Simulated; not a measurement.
Output of an unnamed-code run (abridged):

```
WARN dft: RAYON_NUM_THREADS=1 ignored (pool sized by the plan → 1); use --threads N
Pseudopotentials: kind: paw
Pseudopotential: K, paw, valence charge 9
Pseudopotential: F, paw, valence charge 7
Crystal: 16 atoms, lattice volume = 820.451 Å³
Basis set: ecut = 420.4159175005146 eV, 16039 PW (Γ), exchange–correlation on 80×108×270 points (8 copies of the dense FFT grid, shifted against one another)
Bands: 80, of which v1, the nominal top of the filled ones, is band 64 counted from 1 (63 counted from 0)
Symmetry: 16 space group operations
Space group: Pmmn (ITA 59), of the structure as read, at distance tolerance 9.4e-5 Å
k-points: 4 of 9
Initial density: superposition of atomic densities (neutral atoms: chi_scale 0, normalization atom)
Initial wavefunctions: pseudopotential atomic-orbital guess
Eigensolver: davidson
Functional: x = pbe(κ = 0.804, μ = 0.2195149727645171), c = pbe(β = 0.06672455060314922)
SCF iter   1: F=—  HF=-18801.751758 eV  |F-HF|=—  |Δ(HF+E_count)|=         —  Δρ=6.30e-2  dr2=3.86e1  ethr=3.10e-3  ⟨swp⟩=12.2  Hψ=1709  notcnv=0
all-band conjugate gradients solve this SCF's bands
preconditioner: auto → Resta (q_TF=auto, 2.002 Å⁻¹)
SCF iter   2: F=—  HF=-18789.905412 eV  |F-HF|=—  |Δ(HF+E_count)|=    1.18e1  S|Δr|=    0.00e0  Δρ=4.01e-2  dr2=5.67e0  ethr=3.10e-3  ⟨swp⟩=3.5  Hψ=744  notcnv=0  defer=37
SCF iter   3: F=—  HF=-18788.598943 eV  |F-HF|=—  |Δ(HF+E_count)|=    1.31e0  S|Δr|=    0.00e0  Δρ=9.27e-3  dr2=1.11e0  ethr=3.10e-3  ⟨swp⟩=2.5  Hψ=624  notcnv=0  defer=39
SCF iter   4: F=—  HF=-18788.308897 eV  |F-HF|=—  |Δ(HF+E_count)|=   2.90e-1  S|Δr|=    0.00e0  Δρ=4.29e-3  dr2=9.11e-2  ethr=8.71e-4  ⟨swp⟩=3.5  Hψ=511  notcnv=0  defer=39
SCF iter   5: F=—  HF=-18788.295667 eV  |F-HF|=—  |Δ(HF+E_count)|=   1.32e-2  S|Δr|=    0.00e0  Δρ=1.57e-3  dr2=1.42e-2  ethr=7.12e-5  ⟨swp⟩=2.0  Hψ=489  notcnv=0  defer=39
SCF iter   6: F=—  HF=-18788.293017 eV  |F-HF|=—  |Δ(HF+E_count)|=   2.65e-3  S|Δr|=    0.00e0  Δρ=3.09e-4  dr2=3.69e-4  ethr=1.11e-5  ⟨swp⟩=2.0  Hψ=472  notcnv=0  defer=39
SCF iter   7: F=—  HF=-18788.293361 eV  |F-HF|=—  |Δ(HF+E_count)|=   3.44e-4  S|Δr|=    0.00e0  Δρ=8.74e-5  dr2=5.16e-5  ethr=2.89e-7  ⟨swp⟩=2.0  Hψ=422  notcnv=0  defer=39
SCF iter   8: F=—  HF=-18788.293153 eV  |F-HF|=—  |Δ(HF+E_count)|=   2.08e-4  S|Δr|=    0.00e0  Δρ=1.11e-5  dr2=8.11e-7  ethr=4.03e-8  ⟨swp⟩=2.0  Hψ=516  notcnv=0  defer=39
SCF iter   9: F=-18788.293154 eV  HF=-18788.293154 eV  |F-HF|=2.03e-8  |Δ(HF+E_count)|=   7.25e-7  S|Δr|=    0.00e0  Δρ=2.94e-6  dr2=5.44e-8  ethr=7.81e-11  ⟨swp⟩=23.8  Hψ=2137  notcnv=0
SCF 1 converged in 9 iterations: F = -18788.293154 eV  dr2 = 5.44e-8
SCF converged after 9 iterations
Stability not checked (fill_not_monotonic)
Free energy (F): -18788.293154 eV
Harris-Foulkes:  -18788.293154 eV  (|F-HF|=2.03e-8)
Internal energy: -18788.293154 eV  (E = F + TS)
E sigma→0 (E₀):  -18788.293154 eV
Fermi energy:    -0.246788 eV
Step filling:    the computed levels leave a gap of 4.4478 eV = 16.3 smearing widths
--- Per-component energies (eV) ---
  E_band       = -1631.323521
  E_kinetic    = 3623.455755
  E_local      = -54615.202576  (includes V_loc(G=0)·N_el)
  E_nonlocal   = 796.218567
  E_hartree    = 25750.999658
  E_xc         = -1708.123195
  E_vxc        = -2123.947334  (∫ρ·V_xc dr)
  E_paw        = -7893.335064  (= ΣΔE_a)
  E_vpaw       = -813.873332  (= ΣTr[D̂ρ^β])
  E_aug_tail   = 0.005555  (compensation charges beyond the density's cutoff)
  E_ewald      = 15257.688147
  E_smearing   = 0.000000  (= −TS)
  E_closure    = -0.000000  (closes the sum)
  Σ components = -18788.293154   (vs F -18788.293154, Δ=0.00e0)
--- Forces (eV/Å), atoms counted from 1 ---
  atom   1  K      0.00000000     0.00000000    -0.28367578
  atom   2  K     -0.00000000     0.00000000     0.11920823
  atom   3  K      0.00000000     0.00000000    -0.28367578
  atom   4  K     -0.00000000     0.00000000     0.11920823
  atom   5  K     -0.00000000     0.00000000    -0.11920823
  atom   6  K      0.00000000     0.00000000     0.28367578
  atom   7  K     -0.00000000     0.00000000    -0.11920823
  atom   8  K      0.00000000     0.00000000     0.28367578
  atom   9  F     -0.00000000     0.00000000     0.19644061
  atom  10  F      0.00000000    -0.00000000    -0.28813318
  atom  11  F     -0.00000000     0.00000000     0.19644061
  atom  12  F      0.00000000    -0.00000000    -0.28813318
  atom  13  F      0.00000000    -0.00000000     0.28813318
  atom  14  F     -0.00000000     0.00000000    -0.19644061
  atom  15  F      0.00000000    -0.00000000     0.28813318
  atom  16  F     -0.00000000     0.00000000    -0.19644061
  max |Σ_I F_I| component: 2.78e-17 eV/Å
--- Stress (GPa, compression-positive) ---
       -1.389654       0.000000       0.000000
       -0.000000       0.327796       0.000000
        0.000000       0.000000      -0.275570
  P = ⅓ Tr σ = -0.4458 GPa (-4.458 kbar)
  The stress holds the Pulay correction. Without it, at fixed plane waves, as pw.x and ABINIT print it: P = -0.5085 GPa
--- Band table (eV) ---
  k-point 0: bands = ["-30.4431", "-30.4425", "-30.4222", "-30.4222", "-29.3958", "-29.3472", "-29.3472", "-29.3453", "-22.2370", "-22.2370", "-22.2347", "-22.2277", "-21.2499", "-21.2498", "-21.2461", "-21.2461", "-14.1054", "-14.1054", "-13.9978", [...]
  k-point 1: bands = ["-30.4379", "-30.4374", "-30.4275", "-30.4272", "-29.3867", "-29.3658", "-29.3428", "-29.3403", "-22.2371", "-22.2355", "-22.2337", "-22.2295", "-21.2491", "-21.2489", "-21.2473", "-21.2470", "-14.0637", "-14.0533", "-13.9952", [...]
  k-point 2: bands = ["-30.4416", "-30.4413", "-30.4211", "-30.4211", "-29.3820", "-29.3567", "-29.3455", "-29.3455", "-22.2512", "-22.2512", "-22.2474", "-22.2437", "-21.2668", "-21.2668", "-21.2627", "-21.2627", "-14.1019", "-14.1019", "-13.9936", [...]
  k-point 3: bands = ["-30.4365", "-30.4363", "-30.4263", "-30.4262", "-29.3744", "-29.3579", "-29.3525", "-29.3451", "-22.2505", "-22.2488", "-22.2484", "-22.2452", "-21.2659", "-21.2658", "-21.2639", "-21.2638", "-14.0579", "-14.0529", "-13.9883", [...]
```

The structure:

```xyz
16
Lattice="5.4362 0.0000 0.0000 0.0000 7.6880 0.0000 0.0000 0.0000 19.6309" Properties=species:S:1:pos:R:3 pbc="T T T"
K      0.0000     4.8050     8.8770
K      2.7181     2.8830     7.0000
K      0.0000     0.9610     8.8770
K      2.7181     6.7270     7.0000
K      0.0000     0.9610    12.6309
K      2.7181     6.7270    10.7539
K      0.0000     4.8050    12.6309
K      2.7181     2.8830    10.7539
F      0.0000     6.7270     7.0000
F      2.7181     0.9610     8.8770
F      0.0000     2.8830     7.0000
F      2.7181     4.8050     8.8770
F      0.0000     2.8830    10.7539
F      2.7181     4.8050    12.6309
F      0.0000     6.7270    10.7539
F      2.7181     0.9610    12.6309
```

Problem. Reconstruct the input of this run.

Solution. Other spellings and defaults could give the same log, and not every line can be read from it. The input that was run (DFT, PBE, plane waves, PAW files):

Unnamed-code input:
```yaml
# KF
crystal:
  lattice:
    - [5.436242, 0.000000, 0.000000]
    - [0.000000, 7.688007, 0.000000]
    - [0.000000, 0.000000, 19.630900]
  atoms:
    - { symbol: K, position_ang: [0.000000, 4.805004, 8.876995] }
    - { symbol: K, position_ang: [2.718121, 2.883003, 7.000006] }
    - { symbol: K, position_ang: [0.000000, 0.961001, 8.876995] }
    - { symbol: K, position_ang: [2.718121, 6.727006, 7.000006] }
    - { symbol: K, position_ang: [0.000000, 0.961001, 12.630894] }
    - { symbol: K, position_ang: [2.718121, 6.727006, 10.753905] }
    - { symbol: K, position_ang: [0.000000, 4.805004, 12.630894] }
    - { symbol: K, position_ang: [2.718121, 2.883003, 10.753905] }
    - { symbol: F, position_ang: [0.000000, 6.727006, 7.000006] }
    - { symbol: F, position_ang: [2.718121, 0.961001, 8.876995] }
    - { symbol: F, position_ang: [0.000000, 2.883003, 7.000006] }
    - { symbol: F, position_ang: [2.718121, 4.805004, 8.876995] }
    - { symbol: F, position_ang: [0.000000, 2.883003, 10.753905] }
    - { symbol: F, position_ang: [2.718121, 4.805004, 12.630894] }
    - { symbol: F, position_ang: [0.000000, 6.727006, 10.753905] }
    - { symbol: F, position_ang: [2.718121, 0.961001, 12.630894] }
basis:
  ecutwfc: 30.9 Ry
kpoints:
  mp_grid:
    grid: [3, 3, 1]
hamiltonian:
  xc: pbe
  pseudopotentials:
    paw: { folder: ./paw }
    kind: paw
scf:
  occupations:
    method: cold
    width: 0.02 Ry
output:
  forces: true
  eigenvalues: true
  stress: true
```

The starting cell comes from a database of computed structures (which also holds hypothetical and non-ambient phases and stackings), without a prior relaxation at this level. The slab is cut from that crystal, and its faces are unrelaxed. Its lattice was rescaled in the plane by a random factor within 2.5 % of one. Spin polarisation is off, though cut faces can carry moments; a gap of a slab can lie between surface states.

The unnamed code is an electronic-structure program.
